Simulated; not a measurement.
For ZnS (P3m1, No. 156, 40 atoms in the cell; start mp-556732; a measured phase of this formula has another space group), PBEsol (plane waves, PAW) gives:

```
Quantity                              Result
------------------------------  ------------
equilibrium lattice constant a       3.786 Å
c axis length                       61.892 Å
cohesive energy                 3.30 eV/atom
band gap                             2.10 eV
```

Task: What does r²SCAN (PAW) give for the same quantities?

Result: 
- lattice constant a: 3.810 Å (grows by 0.6 %)
- lattice parameter c: 62.273 Å (grows by 0.6 %)
- cohesive energy: 3.19 eV/atom (shrinks by 0.11 eV/atom)
- band gap: 2.72 eV (rises by 0.62 eV)

Changes are worked out from the printed values.

Unless a cell is named, each level is at its own relaxed cell.

Density-functional gaps are differences of (generalised) Kohn–Sham levels.

Caveats: the relaxation could not lower the start's symmetry, so the cell can be a saddle point above a distorted one (PBEsol, r²SCAN). The program's density-functional and Hartree–Fock values are scalar-relativistic unless marked +SOC, with PAW data made under PBE.

A start named mp-… is a Materials Project structure, which need not be a measured phase.
